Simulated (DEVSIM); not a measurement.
Structure: TiN/SiO2/p-GaSb capacitor, at 300 K.

```csv
layer (left to right),material,thickness (nm),Na (cm⁻³)
1,SiO2,1.40,-
2,GaSb,460,1.7e18
```

Metal gate on the left, work function 4.7 eV. Fixed charge at the semiconductor interface 0 cm⁻² (in units of +e); no interface traps.

Constants are typed, rounded textbook-type inputs, not results; the design itself was drawn at random and stands for no fabricated device. Values at 300 K.

| parameter | SiO2 | GaSb |
|---|---|---|
| gap (eV) | 9 | 0.726 |
| affinity (eV) | 0.9 | 4.06 |
| permittivity | 3.9 | 15.7 |
| Nc (cm⁻³) | - | 2.1e17 |
| Nv (cm⁻³) | - | 1.8e19 |

Simulated with DEVSIM: 1D Poisson equation in equilibrium, Boltzmann statistics, complete ionisation; no quantum confinement or tunnelling. Metal contacts follow the ideal Schottky-Mott rule: no Fermi-level pinning, no interface dipoles.

Base results: flat-band voltage (V) -0.02; minimum of the low-frequency capacitance (μF/cm²) 0.475; capacitance of the dielectric stack (μF/cm²) 2.47.

Problem. What follows from this one change: gate work function 4.7 → 5 eV?

Solution. flat-band voltage -0.02 → 0.28 V; minimum of the low-frequency capacitance little changed (0.475 μF/cm²); capacitance of the dielectric stack little changed (2.47 μF/cm²).

Problem. What follows from this one change: fixed charge 0 → 2.4e+12 cm^-2?

Solution. flat-band voltage -0.02 → -0.18 V; minimum of the low-frequency capacitance little changed (0.468 μF/cm²); capacitance of the dielectric stack little changed (2.47 μF/cm²).

Problem. What follows from this one change: substrate doping 1.7e+18 → 8.5e+17 cm^-3?

Solution. flat-band voltage -0.02 → -0.01 V; minimum of the low-frequency capacitance 0.475 → 0.367 μF/cm²; capacitance of the dielectric stack little changed (2.47 μF/cm²).

Problem. What follows from this one change: interface trap density 0 → 3e+11 cm^-2 eV^-1?

Solution. flat-band voltage little changed (-0.03 V); minimum of the low-frequency capacitance 0.475 → 0.503 μF/cm²; capacitance of the dielectric stack little changed (2.47 μF/cm²).

Problem. What follows from this one change: SiO2 thickness 0.0014 → 0.0012 μm?

Solution. flat-band voltage little changed (-0.02 V); minimum of the low-frequency capacitance little changed (0.484 μF/cm²); capacitance of the dielectric stack 2.47 → 2.88 μF/cm².
